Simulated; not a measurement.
Spinel LiMn2O4, treated with rVV10 (PAW).

Run with plane-wave cutoff 520 eV, 12×12×12 k mesh, Fermi–Dirac smearing 0.05 eV, spin-polarised with parallel moments (10 μB per cell of four Mn, a low-spin state, whereas Mn³⁺ in the real compound is high-spin), scalar-relativistic PAW data made under PBE.

Energies at three volumes about the minimum:

```csv
V (Å³/atom),E − E_lowest (meV/atom)
9.506,1.82
9.700,0.00
9.894,1.70
```

### Question
Fit a parabola by hand: where is the minimum, and what is the bulk modulus?

### Answer
Slopes: (0.00 − 1.82)/(9.700 − 9.506) = -9.381 and (1.70 − 0.00)/(9.894 − 9.700) = 8.763 meV/Å³. Curvature E″ = 2 × (8.763 − (-9.381))/(9.894 − 9.506) = 93.526 meV/Å⁶. From the middle of the first interval, the slope vanishes at V0 = 9.6030 − (-9.381)/93.526 = 9.703 Å³/atom. B = V0 E″ = 9.703 × 93.526 meV/Å³ × 0.1602 GPa per meV/Å³ = 145 GPa. The full Birch–Murnaghan fit to all volumes gives V0 = 9.699 Å³/atom and B0 = 145 GPa.

Note: the magnetic order was assumed, not searched for or taken from measurement; the formula asks for a mixed valence, which symmetry can spread over equal sites; charge order can open a gap; the relaxation could not lower the start's symmetry, so the cell can be a saddle point above a distorted one; functionals without U or exact exchange can leave correlated insulators metallic, so the missing gap need not be real.
